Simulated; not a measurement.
A run: SrBi3 with a change (biaxial strain +2.30 %, plane normal [001], relaxed out of plane); PBEsol, no SOC.

Input:

Input:
```yaml
crystal:
  lattice:
    - [5.1007013407, 0, 0]
    - [0, 5.1007013407, 0]
    - [0, 0, 4.9286835536]
  atoms:
    - { symbol: Sr, position: [0, 0, 0] }
    - { symbol: Bi, position: [0.5, 0.5, 0] }
    - { symbol: Bi, position: [0, 0.5, 0.5] }
    - { symbol: Bi, position: [0.5, 0, 0.5] }
basis: { ecutwfc: 420, ecutrho_ratio: 4, xc_grid: 2, fft_grid_basis: typed }
kpoints: { mp_grid: { grid: [12, 12, 12] } }
hamiltonian:
  xc: pbesol
  dispersion: none
  pseudopotentials: { kind: paw }
scf: { occupations: { method: fermi_dirac, width: 0.1 } }
relax: { f_tol: 0.005, max_steps: 50, cell: { stress_tol: 0.01, fix: [a, b, gamma] } }
output: { forces: true, stress: true }
checkpoint: { write: state.ck, write_every: 1000 }
```

Output (explanatory and most iteration lines left out):

```
Relaxation: its limit of steps is 50 (relax.max_steps)
Pseudopotential: Sr, paw, valence charge 10
Pseudopotential: Bi, paw, valence charge 15
Crystal: 4 atoms, lattice volume = 128.230 Å³
Basis set: ecut = 420 eV, 2521 PW (Γ), exchange–correlation on 72×72×72 points (8 copies of the dense FFT grid, shifted against one another)
Bands: 33, of which v1, the nominal top of the filled ones, is band 28 counted from 1 (27 counted from 0)
Symmetry: 16 space group operations
Space group: P4/mmm (ITA 123), of the structure as read, at distance tolerance 5.0e-5 Å
k-points: 196 of 1728
Functional: x = pbesol(κ = 0.804, μ = 0.12345679012345678), c = pbesol(β = 0.046)
SCF iter   1: F=—  HF=-40220.234643 eV  |F-HF|=—  |Δ(HF+E_count)|=         —  Δρ=2.17e-3  dr2=1.16e-2  ethr=1.77e-3  ⟨swp⟩=8.5  Hψ=32060  notcnv=0
SCF iter   2: F=—  HF=-40220.231720 eV  |F-HF|=—  |Δ(HF+E_count)|=   2.92e-3  Δρ=1.35e-3  dr2=4.65e-3  ethr=2.11e-5  ⟨swp⟩=2.8  Hψ=13216  notcnv=0  defer=2
SCF 1 converged in 7 iterations: F = -40220.230318 eV  dr2 = 2.50e-8
relax step   1: F+E_penalty+E_count = -40220.23031804 eV  Δ(F+E_penalty+E_count) = +0.000e0 eV  max|allowed force component| = 7.159e-29 eV/Å  Δτ_max = 0.0000 Å  P = -1.486 GPa  Ω = 128.230 Å³  fix = [a, b, gamma]  reactions: a -1.688, b -1.688 GPa  (7 SCF iters, dr2 threshold 1.00e-7 eV, accepted)
[... steps on the carried basis left out ...]
relax step   4: F+E_penalty+E_count = -40220.23901093 eV  Δ(F+E_penalty+E_count) = +2.288e-6 eV  max|allowed force component| = 7.238e-29 eV/Å  Δτ_max = 0.0000 Å  P = -0.634 GPa  Ω = 125.791 Å³  energy of the carried Pulay correction = +3.193e-4 eV  fix = [a, b, gamma]  reactions: a -0.951, b -0.951 GPa  (5 SCF iters, dr2 threshold 2.75e-10 eV, accepted)
Crystal: 4 atoms, lattice volume = 125.791 Å³
SCF iter   1: F=—  HF=-40220.238711 eV  |F-HF|=—  |Δ(HF+E_count)|=         —  Δρ=2.43e-5  dr2=1.49e-7  ethr=3.49e-7  ⟨swp⟩=3.6  Hψ=51862  notcnv=0
SCF iter   2: F=—  HF=-40220.238677 eV  |F-HF|=—  |Δ(HF+E_count)|=   3.39e-5  Δρ=1.22e-5  dr2=3.35e-8  ethr=2.70e-10  ⟨swp⟩=3.1  Hψ=14807  notcnv=0
SCF 5 converged in 5 iterations: F = -40220.238677 eV  dr2 = 6.49e-13
SCF converged after 5 iterations
Free energy (F): -40220.238677 eV
Internal energy: -40220.174693 eV  (E = F + TS)
E sigma→0 (E₀):  -40220.206685 eV
Entropy (-TS):   -0.063984 eV (-15.996 meV/atom)
Fermi energy:    10.885314 eV
--- Forces (eV/Å), atoms counted from 1 ---
  atom   1  Sr     0.00000000    -0.00000000     0.00000000
  atom   2  Bi     0.00000000     0.00000000     0.00000000
  atom   3  Bi     0.00000000     0.00000000     0.00000000
  atom   4  Bi    -0.00000000    -0.00000000     0.00000000
--- Stress (GPa, compression-positive) ---
       -0.949678       0.000000       0.000000
        0.000000      -0.949678       0.000000
        0.000000       0.000000       0.000907
  P = ⅓ Tr σ = -0.6328 GPa (-6.328 kbar)
--- Relaxed structure (4 steps of the walk, 4 accepted, 1 SCFs on fresh bases) ---
  cell:  # Å, volume = 125.7910 Å³
    - [5.1007013407, 0.0, 0.0]
    - [0.0, 5.1007013407, 0.0]
    - [0.0, 0.0, 4.834925589296414]
  atoms:
    - { symbol: Sr, position: [-1.9174055388480068e-36, 2.949854674254286e-37, 0.0] }
    - { symbol: Bi, position: [0.5, 0.5, 0.0] }
    - { symbol: Bi, position: [-1.4749273403787901e-37, 0.5, 0.5] }
    - { symbol: Bi, position: [0.5, -2.9498546740825818e-37, 0.5] }
```

Whether these cells are dynamically stable was not tested. The cell was made from SrBi$_{3}$ in the Cu3Au type structure (space group Pm-3m, No. 221; a cell from a computed database, its experimental status unchecked) by this change: biaxial strain +2.30 %, plane normal [001], relaxed out of plane.
